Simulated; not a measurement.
Starting geometry of a relaxation of a model of amorphous Zr20O41Li2, as a machine-learned potential (CHGNet) left it. It is a model cell: composition and starting density were chosen by hand, and all elements were melted together.

```xyz
63
Lattice="9.2650 0.0000 0.0000 0.0000 9.2650 0.0000 0.0000 0.0000 9.2650" Properties=species:S:1:pos:R:3 pbc="T T T"
Zr     7.8092     0.6337     2.1186
Zr     8.8611     6.8532     2.8882
Zr     6.2055     1.0965     5.7400
Zr     2.9795     8.7316     3.9187
Zr     2.5467     5.4544     2.4946
Zr     5.7224     6.5330     3.0342
Zr     2.7782     4.3536     8.6249
Zr     1.6859     7.3416     7.7281
Zr     0.1226     1.9653     8.1178
Zr     7.6546     8.0139     8.6456
Zr     5.2415     2.6751     3.0221
Zr     8.3234     4.5232     0.6282
Zr     4.8715     7.4527     6.7657
Zr     2.1775     1.6809     1.7652
Zr     5.8227     2.5634     9.0892
Zr     3.0976     1.1496     7.0006
Zr     7.9292     5.6927     6.2232
Zr     0.1981     9.2195     5.4763
Zr     4.6248     8.6612     0.8413
Zr     4.1414     4.6555     5.4394
O      4.5765     1.5637     1.1917
O      3.1477     3.3719     6.7656
O      0.7334     3.8492     8.6919
O      6.7981     0.4860     0.2540
O      4.7479     4.1999     9.0362
O      3.6046     1.5546     3.4911
O      2.6966     3.6731     1.4565
O      6.9226     3.0361     1.6316
O      0.2163     8.9886     7.9828
O      7.1955     5.9088     1.7095
O      8.1158     1.4019     6.2978
O      5.6457     7.4287     8.7545
O      1.9928     6.1771     0.0853
O      5.1442     1.5259     7.4633
O      4.4676     9.2623     5.5215
O      8.2019     6.0258     8.3928
O      5.8029     5.6149     6.4488
O      3.1551     6.0060     6.9934
O      5.3773     2.9726     5.1570
O      0.1920     7.1151     6.1811
O      2.2800     1.7320     8.8238
O      3.4171     8.5540     8.1333
O      4.7764     4.6441     3.2251
O      2.4354     4.5648     4.3156
O      1.2753     0.6993     3.7794
O      2.7876     8.9983     1.7482
O      6.9069     1.5996     3.7821
O      4.0816     6.7847     1.8012
O      6.7972     8.3468     6.5995
O      7.6553     3.1181     8.3839
O      0.1413     1.6236     1.1793
O      7.4258     6.2339     4.2760
O      1.2307     1.7404     6.3505
O      8.3492     8.6956     3.8220
O      8.6275     8.1177     1.2791
O      5.9306     8.5398     2.4651
O      4.3148     6.8756     4.6474
O      0.4112     5.0633     2.1210
O      1.5982     7.1467     3.3877
O      2.1686     8.6615     5.9321
O      8.8717     4.1255     5.7354
Li     8.2795     2.7682     4.7197
Li     1.4026     3.5807     5.5949
```

Computed with PBE, scalar-relativistic without spin-orbit coupling (plane waves to 420 eV, PAW). Sampling: the zone centre alone; Fermi-Dirac width 0.02 eV; no spin polarisation. The cell may change its volume and shape.

Cut-offs for bonds: Zr-Zr 3.41 Å, Zr-O 2.80 Å, Zr-Li 3.14 Å, O-O 1.58 Å, O-Li 2.33 Å, Li-Li 2.86 Å. Two cations that share two anions don't count as bonded, nor two that share one unless they lie closer than Zr-Zr 3.32 Å, Zr-Li 3.05 Å, Li-Li 2.78 Å.

**Question.** What does the relaxation do?

**Answer.** The energy falls by 22 meV/atom in 25 steps, and the largest force component goes from 0.56 to 0.027 eV/Å. The run converged. The volume changes by -2.7 %, to 774.0 Å³ (the energy change holds a step of up to some meV/atom where a fresh plane-wave basis is taken at the new cell). Stress components of up to 0.1 GPa stay. Mean coordination at one set of cut-offs (metal atoms count anions alone where O, N, F or Cl are present): Zr 6.50 to 6.85, O 3.34 to 3.49, Li 3.50 to 3.00.

**Question.** Which 12 atoms move most, and how (Å, apart from the cell's own change and a common shift)?

**Answer.** 
```
atom     dx     dy     dz
----  -----  -----  -----
Li62  -0.75   0.40   0.31
O24    0.69   0.30  -0.38
O56    0.32  -0.13  -0.65
O47   -0.44  -0.40  -0.05
O36    0.47   0.19  -0.01
O21    0.43  -0.09   0.03
O50   -0.01   0.41  -0.14
Zr10  -0.08  -0.12   0.40
O51   -0.11   0.39   0.08
O34   -0.05  -0.27   0.26
O30    0.12   0.06  -0.30
Zr19  -0.23   0.13  -0.20
```
